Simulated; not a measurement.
Arrangements of Bi2(Te,Se)3 (tetradymite start, 45 atoms, Te 0.889, Se 0.111; the arrangements differ in which anion layers of the quintuple layer hold Se: the outer ones, at the van der Waals gap, or the middle one; enthalpies per anion site against end members of that type):

A. P1 cell, Se on both outer and middle layers, mostly outer
B. P1 cell, all Se on outer layers
C. C2 cell, all Se on middle layers

The numbers are results of PBE+D3(BJ) (plane waves to 420 eV, PAW), not measurements. No spin–orbit coupling; with elements this heavy it can move edges by tenths of an eV.

Task: Order them by mixing enthalpy, lowest first.

Result: C (-1 meV/site), A (7 meV/site), B (12 meV/site)
